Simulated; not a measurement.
Gap of zincblende BN (F-43m) by level, biaxial stress in the (001) plane

```yaml
crystal:
  lattice:
    - [0.00000, 1.80284, 1.80284]
    - [1.80284, 0.00000, 1.80284]
    - [1.80284, 1.80284, 0.00000]
  atoms:
    - { symbol: B, position: [0.00000, 0.00000, 0.00000] }
    - { symbol: N, position: [0.25000, 0.25000, 0.25000] }
```

Geometry: cell and atoms relaxed with PBEsol, then loaded (compression positive). The program gave the bands at 2 levels on these cells.

| Level | gap at -18.00 GPa (eV) | gap unloaded (eV) | gap at 18.00 GPa (eV) |
|---|---|---|---|
| PBE | 3.903 | 4.481 | 4.252 |
| r2SCAN | 4.411 | 5.008 | 4.781 |

Q: Which carries over between levels, the gap or its change?

A: Shifts from the unloaded gap: PBE -0.578 and -0.229 eV; r2SCAN -0.597 and -0.227 eV. The unloaded gaps spread over 0.527 eV and the shifts over 0.019 eV, so the levels agree better on the shift. Adding the shifts of PBE to the unloaded gap of r2SCAN gives 4.430 and 4.779 eV, against 4.411 and 4.781 eV computed.

 Gaps are resolved to about 0.01 eV; the mean electron masses of the levels agree within half at each load. Every relaxation keeps the zincblende phase, so a transition, a distortion that breaks the symmetry or fracture can't show.
